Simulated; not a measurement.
A 33-atom cell of S interstitial in fcc Ag, charge 0, off equilibrium (a step of a relaxation). Method: PBE, PAW (plane waves to 420 eV). 6×6×6 shifted k-points, no spin polarisation. The relaxation began from host sites. No random moves were made, so the site's symmetry is held. Other starts of this defect can end lower.

```
33
Lattice="8.297 0.000 0.000 0.000 8.297 0.000 0.000 0.000 8.297" Properties=species:S:1:pos:R:3 pbc="T T T"
Ag     0.000     0.000     0.000
Ag     0.000     2.074     2.074
Ag     2.074     0.000     2.074
Ag     2.074     2.074     0.000
Ag     0.000     0.000     4.148
Ag     0.000     2.074     6.223
Ag     2.074     0.000     6.223
Ag     2.074     2.074     4.148
Ag     0.000     4.148     0.000
Ag     0.000     6.223     2.074
Ag     2.074     4.148     2.074
Ag     2.074     6.223     0.000
Ag     0.000     4.148     4.148
Ag     0.000     6.223     6.223
Ag     2.074     4.148     6.223
Ag     2.074     6.223     4.148
Ag     4.148     0.000     0.000
Ag     4.148     2.074     2.074
Ag     6.223     0.000     2.074
Ag     6.223     2.074     0.000
Ag     4.148     0.000     4.148
Ag     4.148     2.074     6.223
Ag     6.223     0.000     6.223
Ag     6.223     2.074     4.148
Ag     4.148     4.148     0.000
Ag     4.148     6.223     2.074
Ag     6.223     4.148     2.074
Ag     6.223     6.223     0.000
Ag     4.148     4.148     4.148
Ag     4.148     6.223     6.223
Ag     6.223     4.148     6.223
Ag     6.223     6.223     4.148
S      1.037     1.037     3.111
```

Problem. Which atoms (counted from 1) feel the largest forces, and how much energy is released by the end of this relaxation?

Solution. 
| atom | Fx | Fy | Fz | size (eV/Å) |
|---|---|---|---|---|
| Ag2 | -10.25 | 10.25 | -10.25 | 17.75 |
| Ag3 | 10.25 | -10.25 | -10.25 | 17.75 |
| Ag8 | 10.25 | 10.25 | 10.25 | 17.75 |
| Ag5 | -10.25 | -10.25 | 10.25 | 17.75 |
Relaxation lowers the energy by 12.95 eV.
